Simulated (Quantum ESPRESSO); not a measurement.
# Quantum ESPRESSO run on MoWSe₄ (P3m1, 12 atoms in the cell): self-consistent single point

Method: PBEsol, GBRV 1.5 ultrasoft (PBESOL) pseudopotentials (plane waves; Quantum ESPRESSO).

Input as run:

```fortran
&control
    calculation = 'scf'
    outdir = './tmp'
    pseudo_dir = './'
    verbosity = 'high'
    tprnfor = .true.
    tstress = .true.
/
&system
    ibrav = 0
    nat = 12
    ntyp = 3
    ecutwfc = 40
    ecutrho = 320
    occupations = 'smearing'
    smearing = 'gaussian'
    degauss = 0.000734986
/
&electrons
    conv_thr = 1.0d-9
    mixing_beta = 0.7
/
ATOMIC_SPECIES
Mo    95.9500  mo_pbesol_v1.uspp.F.UPF
W    183.8400  w_pbesol_v1.2.uspp.F.UPF
Se    78.9710  se_pbesol_v1.uspp.F.UPF
CELL_PARAMETERS angstrom
   3.323230229     0.000000000     0.000000000
  -1.661615115     2.878001801     0.000000000
   0.000000000     0.000000000    37.846310000
ATOMIC_POSITIONS crystal
Mo    0.000000000    0.000000000    0.093920000
Mo    0.000000000    0.000000000    0.469660000
W     0.333333333    0.666666667    0.281800000
W     0.333333333    0.666666667    0.657540000
Se    0.000000000    0.000000000    0.326310000
Se    0.000000000    0.000000000    0.702040000
Se    0.333333333    0.666666667    0.049640000
Se    0.333333333    0.666666667    0.425380000
Se    0.333333333    0.666666667    0.138210000
Se    0.333333333    0.666666667    0.513940000
Se    0.000000000    0.000000000    0.237290000
Se    0.000000000    0.000000000    0.613030000
K_POINTS automatic
8 8 1  0 0 0
```

The program printed (abridged):

```
     Message from routine setup:
     using ibrav=0 with symmetry is DISCOURAGED, use correct ibrav instead
     G-vector sticks info
     --------------------
     sticks:   dense  smooth     PW     G-vecs:    dense   smooth      PW
     Sum         859     433    127               235709    83651   13713

     bravais-lattice index     =            0
     lattice parameter (alat)  =       6.2800  a.u.
     unit-cell volume          =    2442.7084 (a.u.)^3
     number of atoms/cell      =           12
     number of atomic types    =            3
     number of electrons       =       104.00
     number of Kohn-Sham states=           62
     kinetic-energy cutoff     =      40.0000  Ry
     charge density cutoff     =     320.0000  Ry
     scf convergence threshold =      1.0E-09
     mixing beta               =       0.7000
     number of iterations used =            8  plain     mixing
     Exchange-correlation= SLA  PW   PSX  PSC
                           (   1   4  10   8   0   0   0)

     crystal axes: (cart. coord. in units of alat)
               a(1) = (   1.000000   0.000000   0.000000 )
               a(2) = (  -0.500000   0.866025   0.000000 )
               a(3) = (   0.000000   0.000000  11.388410 )

     reciprocal axes: (cart. coord. in units 2 pi/alat)
               b(1) = (  1.000000  0.577350 -0.000000 )
               b(2) = (  0.000000  1.154701  0.000000 )
               b(3) = (  0.000000 -0.000000  0.087809 )

     ./mo_pbesol_v1.uspp.F.UPF
     Pseudo is Ultrasoft + core correction, Zval = 14.0
     Using radial grid of  889 points,  6 beta functions with:
     Q(r) pseudized with  6 coefficients,  rinner =    1.000   1.000   1.000
                                                       1.000   1.000

     ./w_pbesol_v1.2.uspp.F.UPF
     Pseudo is Ultrasoft + core correction, Zval = 14.0
     Using radial grid of  923 points,  8 beta functions with:
   [... lines left out ...]
        12        Se     tau(  12) = (  0.0000000  0.0000000  0.6130300  )

     number of k points=    10  Gaussian smearing, width (Ry)=  0.0007
                       cart. coord. in units 2pi/alat
        k(    1) = (   0.0000000   0.0000000   0.0000000), wk =   0.0312500
        k(    2) = (   0.0000000   0.1443376   0.0000000), wk =   0.1875000
        k(    3) = (   0.0000000   0.2886751   0.0000000), wk =   0.1875000
        k(    4) = (   0.0000000   0.4330127   0.0000000), wk =   0.1875000
        k(    5) = (   0.0000000  -0.5773503   0.0000000), wk =   0.0937500
        k(    6) = (   0.1250000   0.2165064   0.0000000), wk =   0.1875000
        k(    7) = (   0.1250000   0.3608439   0.0000000), wk =   0.3750000
        k(    8) = (   0.1250000   0.5051815   0.0000000), wk =   0.3750000
        k(    9) = (   0.2500000   0.4330127   0.0000000), wk =   0.1875000
        k(   10) = (   0.2500000   0.5773503   0.0000000), wk =   0.1875000

     Dense  grid:   235709 G-vectors     FFT dimensions: (  36,  36, 432)

     Smooth grid:    83651 G-vectors     FFT dimensions: (  25,  25, 288)

     Initial potential from superposition of free atoms

     starting charge     103.7969, renormalised to     104.0000

     negative rho (up, down):  1.252E-01 0.000E+00
     Self-consistent Calculation

     iteration #  1     ecut=    40.00 Ry     beta= 0.70
     Davidson diagonalization with overlap

---- Real-time Memory Report at c_bands before calling an iterative solver
          1503 MiB given to the printing process from OS
           279 MiB allocation reported by mallinfo(arena+hblkhd)
------------------
     ethr =  1.00E-02,  avg # of iterations =  2.0

     negative rho (up, down):  1.332E-01 0.000E+00

     total energy              =    -897.81604586 Ry
     estimated scf accuracy    <      51.00880274 Ry

     iteration #  2     ecut=    40.00 Ry     beta= 0.70
     Davidson diagonalization with overlap

---- Real-time Memory Report at c_bands before calling an iterative solver
          1716 MiB given to the printing process from OS
           350 MiB allocation reported by mallinfo(arena+hblkhd)
------------------
     ethr =  1.00E-02,  avg # of iterations = 29.7

     negative rho (up, down):  1.317E-01 0.000E+00

     total energy              =    -759.51326753 Ry
   [... lines left out ...]
     estimated scf accuracy    <    6446.21807365 Ry

   [... 29 blocks of this kind left out ...]

     iteration # 33     ecut=    40.00 Ry     beta= 0.70
     Davidson diagonalization with overlap

---- Real-time Memory Report at c_bands before calling an iterative solver
          1779 MiB given to the printing process from OS
           370 MiB allocation reported by mallinfo(arena+hblkhd)
------------------
     ethr =  4.03E-12,  avg # of iterations =  4.0

     negative rho (up, down):  1.319E-01 0.000E+00

     total energy              =    -943.75228580 Ry
     estimated scf accuracy    <          1.3E-09 Ry

     iteration # 34     ecut=    40.00 Ry     beta= 0.70
     Davidson diagonalization with overlap

---- Real-time Memory Report at c_bands before calling an iterative solver
          1782 MiB given to the printing process from OS
           370 MiB allocation reported by mallinfo(arena+hblkhd)
------------------
     ethr =  1.20E-12,  avg # of iterations =  2.8

     negative rho (up, down):  1.319E-01 0.000E+00
     End of self-consistent calculation

          k = 0.0000 0.0000 0.0000 ( 10499 PWs)   bands (ev):

   -68.7509 -68.7472 -55.6614 -55.6584 -32.9603 -32.9565 -32.8498 -32.8498
   -32.8461 -32.8461 -29.8220 -29.8193 -29.6556 -29.6556 -29.6528 -29.6528
    -9.3532  -9.3462  -9.0313  -9.0274  -8.1583  -8.1340  -8.0430  -8.0228
    -0.8771  -0.8217  -0.2635  -0.1982   2.6797   2.9833   3.0129   3.0129
     3.0145   3.0145   3.0158   3.0158   3.0184   3.0184   3.4034   3.7952
     3.9808   3.9808   3.9819   3.9819   4.1122   4.1122   4.1159   4.1159
     4.6886   4.9014   5.1501   5.2655   7.9282   7.9282   7.9298   7.9298
     8.1574   8.1574   8.1579   8.1580   8.2138   8.2138

     occupation numbers
     1.0000   1.0000   1.0000   1.0000   1.0000   1.0000   1.0000   1.0000
     1.0000   1.0000   1.0000   1.0000   1.0000   1.0000   1.0000   1.0000
     1.0000   1.0000   1.0000   1.0000   1.0000   1.0000   1.0000   1.0000
     1.0000   1.0000   1.0000   1.0000   1.0000   1.0000   1.0000   1.0000
     1.0000   1.0000   1.0000   1.0000   1.0000   1.0000   1.0000   1.0000
     1.0000   1.0000   1.0000   1.0000   1.0000   1.0000   1.0000   1.0000
     1.0000   1.0000   1.0000   1.0000   0.0000   0.0000   0.0000   0.0000
     0.0000   0.0000   0.0000   0.0000   0.0000   0.0000

          k = 0.0000 0.1443 0.0000 ( 10461 PWs)   bands (ev):

   -68.7496 -68.7459 -55.6583 -55.6553 -32.9543 -32.9505 -32.8805 -32.8767
   -32.8569 -32.8532 -29.8148 -29.8120 -29.6909 -29.6882 -29.6637 -29.6609
    -9.1307  -9.1237  -8.8274  -8.8234  -8.0425  -8.0200  -7.9305  -7.9121
    -0.5926  -0.5353  -0.0139   0.0553   2.3586   2.3618   2.3751   2.4928
     2.4938   2.5926   2.8327   2.9976   3.2180   3.2189   3.2293   3.2327
     3.6611   3.6621   3.7554   3.7591   3.9945   4.0511   4.1738   4.3487
     4.6701   4.8194   4.9965   5.0543   7.3837   7.4267   7.4563   7.4765
     7.6989   7.7665   7.8558   7.8620   7.8644   7.8661

     occupation numbers
     1.0000   1.0000   1.0000   1.0000   1.0000   1.0000   1.0000   1.0000
     1.0000   1.0000   1.0000   1.0000   1.0000   1.0000   1.0000   1.0000
   [... lines left out ...]
     the Fermi energy is     6.2081 ev
!    total energy              =    -943.75228580 Ry
   [... lines left out ...]

     Forces acting on atoms (cartesian axes, Ry/au):

     atom    1 type  1   force =     0.00000000    0.00000000   -0.00012400
     atom    2 type  1   force =     0.00000000    0.00000000   -0.00002615
     atom    3 type  2   force =     0.00000000    0.00000000   -0.00000066
     atom    4 type  2   force =     0.00000000    0.00000000    0.00010695
     atom    5 type  3   force =     0.00000000    0.00000000   -0.01802301
     atom    6 type  3   force =     0.00000000   -0.00000000   -0.01968586
     atom    7 type  3   force =     0.00000000   -0.00000000    0.02064063
     atom    8 type  3   force =     0.00000000   -0.00000000    0.01874047
     atom    9 type  3   force =     0.00000000    0.00000000   -0.01890799
     atom   10 type  3   force =     0.00000000    0.00000000   -0.01873307
     atom   11 type  3   force =     0.00000000    0.00000000    0.01802771
     atom   12 type  3   force =     0.00000000   -0.00000000    0.01798499

     Total force =     0.053353     Total SCF correction =     0.000066

     negative rho (up, down):  1.319E-01 0.000E+00
          total   stress  (Ry/bohr**3)                   (kbar)     P=      -37.90
  -0.00026284  -0.00000000  -0.00000000          -38.67       -0.00       -0.00
  -0.00000000  -0.00026284  -0.00000000           -0.00      -38.67       -0.00
   0.00000000   0.00000000  -0.00024719            0.00        0.00      -36.36

   JOB DONE.
```

The run converged in 34 iterations.

The starting cell comes from a database of computed structures (which also holds hypothetical and non-ambient phases and stackings), without a prior relaxation at this level. It holds a slab of four layers (Mo, W, Mo, W, each between two Se planes) with vacuum along c. The pressure of about -4 GPa is thus averaged over the vacuum too, and doesn't measure a distance from an equilibrium volume. The forces pull the Se atoms towards their metal planes, so the layers are not relaxed at this level.

Cost on one core of a shared machine: roughly 10 min.
